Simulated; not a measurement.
Consider the formation energy of HfGeS4 (I4₁/amd) from the elements. Reaction: 4 S (Fddd) + Hf (hcp) + Ge (diamond) → HfGeS4 (I4₁/amd). Negative: the products are lower in energy. The value is per atom of the solid.

HfGeS4 (I4₁/amd), 12 atoms in the cell; this is a cell whose start was taken from, or built on, an entry of a structure database, and that this text hasn't matched to a measured one, k-point mesh 6×6×6 on the run's own vectors.
```yaml
crystal:
  lattice:
    - [-4.11793, 4.11793, 3.79211]
    - [4.11793, -4.11793, 3.79211]
    - [4.11793, 4.11793, -3.79211]
  atoms:
    - { symbol: Hf, position: [0.75000, 0.25000, 0.50000] }
    - { symbol: Hf, position: [0.00000, 0.00000, 0.00000] }
    - { symbol: Ge, position: [0.25000, 0.75000, 0.50000] }
    - { symbol: Ge, position: [0.50000, 0.50000, 0.00000] }
    - { symbol: S, position: [0.27784, 0.96309, 0.31475] }
    - { symbol: S, position: [0.71309, 0.52784, 0.81475] }
    - { symbol: S, position: [0.64835, 0.96309, 0.68525] }
    - { symbol: S, position: [0.71309, 0.89835, 0.18525] }
    - { symbol: S, position: [0.47216, 0.28691, 0.18525] }
    - { symbol: S, position: [0.03691, 0.35165, 0.31475] }
    - { symbol: S, position: [0.10165, 0.28691, 0.81475] }
    - { symbol: S, position: [0.03691, 0.72216, 0.68525] }
```

S (Fddd), 32 atoms in the cell, k-point mesh 4×4×4 on the run's own vectors. Conventional cell: a = 10.321 Å, b = 12.692 Å, c = 24.375 Å, α = 90.00°, β = 90.00°, γ = 90.00°.

Hf (hcp, P6₃/mmc), 2 atoms in the cell, k-point mesh 24×24×12 on the run's own vectors. Conventional cell: a = 3.170 Å, b = 3.170 Å, c = 5.023 Å, α = 90.00°, β = 90.00°, γ = 120.00°.

Ge (diamond, Fd-3m), 2 atoms in the cell, k-point mesh 10×10×10 on the run's own vectors. Conventional cell: a = 5.6998 Å, b = 5.6998 Å, c = 5.6998 Å, α = 90.00°, β = 90.00°, γ = 90.00°.

Plane-wave PAW calculations with the program, its default PAW set, cutoff 500 eV. The structures are at rest with PBE+D3(BJ); other levels are single points on them. Neutral cells; Fermi-Dirac smearing of at most 0.10 eV in the solids, energies taken to zero width. The lattices are those relaxed with PBE+D3(BJ), so at other levels the solids can be strained, which adds to the spread. Larger cells are relaxed from a start prepared with the learned potential CHGNet, on a coarser mesh till forces fall under 0.03 eV/Å, which some starts already meet. A dispersion term (D3(BJ), or D4 for r2SCAN) was computed beside these levels and is taken off wherever the name lacks it. No zero-point or thermal terms. The structures are the rest points that the relaxations reached, not proven lowest. Spin-orbit coupling is left out.

### Question
Give the value at the level r2SCAN.

### Answer
-0.97 eV/atom, for 4 S (Fddd) + Hf (hcp) + Ge (diamond) → HfGeS4 (I4₁/amd).

### Question
What do the other levels give, and how wide is the spread?

### Answer
```csv
Method,value (eV/atom),less r2SCAN
r2SCAN+D4,-0.99,-0.02
```

The levels shown span 0.02 eV/atom, from r2SCAN+D4 (-0.99) to r2SCAN (-0.97).
